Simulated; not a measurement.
Starting geometry of a relaxation of a model of amorphous La6B18O36, as a machine-learned potential (CHGNet) left it. It is a model cell: composition and starting density were chosen by hand, and all elements were melted together.

```yaml
crystal:
  lattice:
    - [9.23901, 0.00000, 0.00000]
    - [0.00000, 9.23901, 0.00000]
    - [0.00000, 0.00000, 9.23901]
  atoms:
    - { symbol: La, position: [0.52107, 0.05614, 0.46033] }
    - { symbol: La, position: [0.51125, 0.54919, 0.74576] }
    - { symbol: La, position: [0.89628, 0.78284, 0.56428] }
    - { symbol: La, position: [0.22605, 0.21502, 0.14077] }
    - { symbol: La, position: [0.92508, 0.82143, 0.13692] }
    - { symbol: La, position: [0.25929, 0.67517, 0.35628] }
    - { symbol: B, position: [0.95605, 0.48516, 0.05411] }
    - { symbol: B, position: [0.17534, 0.63125, 0.71685] }
    - { symbol: B, position: [0.75414, 0.15791, 0.16575] }
    - { symbol: B, position: [0.79046, 0.03360, 0.75620] }
    - { symbol: B, position: [0.20850, 0.35782, 0.69101] }
    - { symbol: B, position: [0.47402, 0.03346, 0.04103] }
    - { symbol: B, position: [0.42517, 0.41712, 0.40024] }
    - { symbol: B, position: [0.69603, 0.33471, 0.36591] }
    - { symbol: B, position: [0.69875, 0.26391, 0.91432] }
    - { symbol: B, position: [0.78613, 0.64389, 0.89536] }
    - { symbol: B, position: [0.02567, 0.02027, 0.88158] }
    - { symbol: B, position: [0.38792, 0.18088, 0.79798] }
    - { symbol: B, position: [0.12349, 0.99699, 0.41431] }
    - { symbol: B, position: [0.55853, 0.76416, 0.04660] }
    - { symbol: B, position: [0.10474, 0.13094, 0.64369] }
    - { symbol: B, position: [0.30081, 0.68081, 0.98326] }
    - { symbol: B, position: [0.59630, 0.77647, 0.33090] }
    - { symbol: B, position: [0.89472, 0.51620, 0.32885] }
    - { symbol: O, position: [0.45955, 0.07726, 0.18055] }
    - { symbol: O, position: [0.24987, 0.65761, 0.84263] }
    - { symbol: O, position: [0.33002, 0.41115, 0.28894] }
    - { symbol: O, position: [0.91483, 0.57359, 0.93444] }
    - { symbol: O, position: [0.53046, 0.74601, 0.20020] }
    - { symbol: O, position: [0.74972, 0.65560, 0.75204] }
    - { symbol: O, position: [0.78068, 0.44900, 0.40485] }
    - { symbol: O, position: [0.31998, 0.32379, 0.78748] }
    - { symbol: O, position: [0.49470, 0.80724, 0.43983] }
    - { symbol: O, position: [0.40513, 0.51129, 0.51293] }
    - { symbol: O, position: [0.87964, 0.52612, 0.17975] }
    - { symbol: O, position: [0.74909, 0.20574, 0.31347] }
    - { symbol: O, position: [0.79670, 0.02333, 0.14159] }
    - { symbol: O, position: [0.40230, 0.13609, 0.94303] }
    - { symbol: O, position: [0.23351, 0.07660, 0.36265] }
    - { symbol: O, position: [0.09892, 0.11557, 0.79115] }
    - { symbol: O, position: [0.05768, 0.38350, 0.05203] }
    - { symbol: O, position: [0.45280, 0.66565, 0.97528] }
    - { symbol: O, position: [0.14088, 0.48782, 0.68744] }
    - { symbol: O, position: [0.05519, 0.02551, 0.55038] }
    - { symbol: O, position: [0.15725, 0.25824, 0.59162] }
    - { symbol: O, position: [0.42518, 0.10907, 0.67976] }
    - { symbol: O, position: [0.14922, 0.73328, 0.61639] }
    - { symbol: O, position: [0.73427, 0.98863, 0.62843] }
    - { symbol: O, position: [0.75839, 0.15749, 0.82825] }
    - { symbol: O, position: [0.70883, 0.71261, 0.00599] }
    - { symbol: O, position: [0.21799, 0.70493, 0.10005] }
    - { symbol: O, position: [0.55056, 0.32808, 0.40415] }
    - { symbol: O, position: [0.00032, 0.58800, 0.39768] }
    - { symbol: O, position: [0.07364, 0.00446, 0.01769] }
    - { symbol: O, position: [0.62801, 0.37684, 0.85385] }
    - { symbol: O, position: [0.71349, 0.26172, 0.06499] }
    - { symbol: O, position: [0.74270, 0.78509, 0.35279] }
    - { symbol: O, position: [0.53298, 0.90987, 0.98772] }
    - { symbol: O, position: [0.06695, 0.87477, 0.35005] }
    - { symbol: O, position: [0.90584, 0.94577, 0.81894] }
```

Level of theory: PBE, scalar-relativistic without spin-orbit coupling (plane waves to 420 eV, PAW). Sampling: the zone centre alone; Fermi-Dirac width 0.02 eV; no spin polarisation. The cell may change its volume and shape.

Bonds are counted up to La-La 3.96 Å, La-B 2.90 Å, La-O 2.98 Å, B-B 1.97 Å, B-O 1.70 Å, O-O 1.58 Å. Two cations that share two anions don't count as bonded, nor two that share one unless they lie closer than La-La 3.85 Å, La-B 2.82 Å, B-B 1.80 Å.

Task: What does the relaxation do?

Result: The energy falls by 20 meV/atom in 45 steps, and the largest force component goes from 0.31 to 0.018 eV/Å. The run converged. The volume changes by -1.7 %, to 775.1 Å³ (the energy change holds a step of up to some meV/atom where a fresh plane-wave basis is taken at the new cell). Stress components of up to 0.1 GPa stay. Mean coordination at one set of cut-offs (metal atoms count anions alone where O, N, F or Cl are present): La 7.17 to 7.00, B 3.06 to 3.06, O 2.72 to 2.69.

Task: How do the atoms move (Å, apart from the cell's own change and a common shift)?

Result: 
```tsv
atom	dx	dy	dz
O37	1.20	1.00	0.43
O53	-0.59	0.64	-0.50
O57	-0.33	0.88	-0.06
B9	0.52	0.52	0.26
O26	0.10	-0.74	-0.03
O35	0.36	-0.64	0.05
O49	0.09	-0.47	0.55
La5	-0.24	0.61	0.14
O55	0.26	-0.47	-0.37
O31	-0.31	0.31	-0.25
O54	0.35	-0.30	0.07
O47	-0.30	-0.16	0.29
O41	0.13	-0.07	-0.42
O45	-0.41	-0.06	-0.03
O36	0.13	0.32	0.21
B23	-0.25	0.31	-0.05
O43	-0.09	-0.12	-0.36
B24	-0.22	0.19	-0.26
B8	-0.12	-0.34	-0.01
B17	0.23	-0.26	0.06
O60	0.13	-0.23	0.18
B10	0.03	-0.18	0.26
O42	0.09	0.18	-0.23
La2	0.09	-0.29	0.00
B15	0.15	-0.26	0.05
O51	0.07	-0.19	-0.21
B11	-0.19	-0.12	-0.18
B22	0.08	-0.22	-0.17
O32	-0.03	-0.13	-0.24
O33	-0.25	0.07	-0.04
La4	-0.20	-0.12	-0.02
La6	-0.03	0.00	-0.23
B7	0.19	-0.10	-0.08
O46	-0.18	-0.13	-0.03
O48	-0.04	0.08	0.20
O50	0.11	0.10	0.16
B14	-0.08	0.19	0.05
O27	-0.20	0.03	0.03
O30	-0.15	0.10	0.11
O25	-0.03	-0.19	0.06
B16	0.04	0.14	0.13
O34	0.12	0.11	-0.11
La3	-0.13	0.13	0.04
O28	0.08	0.12	0.11
B21	-0.15	-0.08	-0.01
O40	0.01	-0.16	0.03
O39	0.03	0.02	0.14
B18	-0.07	-0.09	-0.08
O59	0.11	0.05	0.07
O58	0.09	0.06	0.06
O52	-0.08	-0.02	0.10
O56	0.09	0.04	0.06
O44	-0.07	-0.06	0.01
O29	-0.06	-0.07	0.00
B13	-0.08	0.05	0.00
B19	0.02	0.00	0.07
B20	0.00	0.05	-0.03
B12	-0.01	-0.04	0.03
La1	-0.05	0.01	0.00
O38	0.04	0.02	0.00
```
